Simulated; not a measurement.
Take TlBr in the CsCl type structure (space group Pm-3m, No. 221; a = 3.840 Å) as the base. Axes: x, y, z lie along the cube axes.

Level of theory: LDA, no spin-orbit coupling.

Modification: an isotropic linear strain of −2.50 %, atoms relaxed at fixed cell.

Q: Predict the stress tensor and what it implies for the stiffness.

A: Stress of the strained cell less that of the base (GPa, compression positive):
```
   3.09    0.00    0.00
   0.00    3.09    0.00
   0.00    0.00    3.09
```

Then B = −ΔP/(ΔV/V₀) with ΔV/V₀ = -0.0731 gives secant stiffness values (nonlinear terms included at this strain): B ≈ 42 GPa.

As a check, the harmonic strain energy −½ V₀ Δσ:ε is 20 meV/atom; the computed energy rise is 18 meV/atom.

Whether these cells are dynamically stable was not tested.
